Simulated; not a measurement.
Start of a relaxation of (SnSe)7/(YAs)7 rock salt (110) superlattice on YAs (SnSe and YAs held in this type, which need not be the stable form):

```yaml
crystal:
  lattice:
    - [4.11924, 0.00000, 0.00000]
    - [0.00000, 5.82400, 0.00000]
    - [0.00000, 0.00000, 29.80158]
  atoms:
    - { symbol: Sn, position: [0.00000, 0.00000, 0.00000] }
    - { symbol: Se, position: [0.00000, 0.50000, 0.00000] }
    - { symbol: Sn, position: [0.50000, 0.50000, 0.07375] }
    - { symbol: Se, position: [0.50000, 0.00000, 0.07375] }
    - { symbol: Sn, position: [0.00000, 0.00000, 0.14749] }
    - { symbol: Se, position: [0.00000, 0.50000, 0.14749] }
    - { symbol: Sn, position: [0.50000, 0.50000, 0.22124] }
    - { symbol: Se, position: [0.50000, 0.00000, 0.22124] }
    - { symbol: Sn, position: [0.00000, 0.00000, 0.29498] }
    - { symbol: Se, position: [0.00000, 0.50000, 0.29498] }
    - { symbol: Sn, position: [0.50000, 0.50000, 0.36873] }
    - { symbol: Se, position: [0.50000, 0.00000, 0.36873] }
    - { symbol: Sn, position: [0.00000, 0.00000, 0.44248] }
    - { symbol: Se, position: [0.00000, 0.50000, 0.44248] }
    - { symbol: Y, position: [0.50000, 0.50000, 0.51391] }
    - { symbol: As, position: [0.50000, 0.00000, 0.51391] }
    - { symbol: Y, position: [0.00000, 0.00000, 0.58302] }
    - { symbol: As, position: [0.00000, 0.50000, 0.58302] }
    - { symbol: Y, position: [0.50000, 0.50000, 0.65213] }
    - { symbol: As, position: [0.50000, 0.00000, 0.65213] }
    - { symbol: Y, position: [0.00000, 0.00000, 0.72124] }
    - { symbol: As, position: [0.00000, 0.50000, 0.72124] }
    - { symbol: Y, position: [0.50000, 0.50000, 0.79035] }
    - { symbol: As, position: [0.50000, 0.00000, 0.79035] }
    - { symbol: Y, position: [0.00000, 0.00000, 0.85946] }
    - { symbol: As, position: [0.00000, 0.50000, 0.85946] }
    - { symbol: Y, position: [0.50000, 0.50000, 0.92857] }
    - { symbol: As, position: [0.50000, 0.00000, 0.92857] }
```

Method: PBE (plane waves to 420 eV, PAW). Spin–orbit coupling is left out. Its k-point mesh 9×7×2, Fermi–Dirac width 0.05 eV.

Held fixed: cell quantities a, b, angles; free forces relaxed under 0.02 eV/Å.

Problem. What does it relax into, and how much energy is released?

Solution. The energy falls by 0.204 eV, and the end has space group Pmmm, which the start had and the run cannot lower.

```yaml
crystal:
  lattice:
    - [4.11924, 0.00000, 0.00000]
    - [0.00000, 5.82400, 0.00000]
    - [0.00000, 0.00000, 30.06939]
  atoms:
    - { symbol: Sn, position: [0.00000, 0.00000, 0.99346] }
    - { symbol: Se, position: [0.00000, 0.50000, 0.99503] }
    - { symbol: Sn, position: [0.50000, 0.50000, 0.07592] }
    - { symbol: Se, position: [0.50000, 0.00000, 0.07675] }
    - { symbol: Sn, position: [0.00000, 0.00000, 0.14636] }
    - { symbol: Se, position: [0.00000, 0.50000, 0.14655] }
    - { symbol: Sn, position: [0.50000, 0.50000, 0.22124] }
    - { symbol: Se, position: [0.50000, 0.00000, 0.22124] }
    - { symbol: Sn, position: [0.00000, 0.00000, 0.29611] }
    - { symbol: Se, position: [0.00000, 0.50000, 0.29593] }
    - { symbol: Sn, position: [0.50000, 0.50000, 0.36656] }
    - { symbol: Se, position: [0.50000, 0.00000, 0.36573] }
    - { symbol: Sn, position: [0.00000, 0.00000, 0.44902] }
    - { symbol: Se, position: [0.00000, 0.50000, 0.44744] }
    - { symbol: Y, position: [0.50000, 0.50000, 0.51656] }
    - { symbol: As, position: [0.50000, 0.00000, 0.51514] }
    - { symbol: Y, position: [0.00000, 0.00000, 0.58505] }
    - { symbol: As, position: [0.00000, 0.50000, 0.58385] }
    - { symbol: Y, position: [0.50000, 0.50000, 0.65314] }
    - { symbol: As, position: [0.50000, 0.00000, 0.65266] }
    - { symbol: Y, position: [0.00000, 0.00000, 0.72124] }
    - { symbol: As, position: [0.00000, 0.50000, 0.72124] }
    - { symbol: Y, position: [0.50000, 0.50000, 0.78934] }
    - { symbol: As, position: [0.50000, 0.00000, 0.78982] }
    - { symbol: Y, position: [0.00000, 0.00000, 0.85743] }
    - { symbol: As, position: [0.00000, 0.50000, 0.85862] }
    - { symbol: Y, position: [0.50000, 0.50000, 0.92592] }
    - { symbol: As, position: [0.50000, 0.00000, 0.92733] }
```
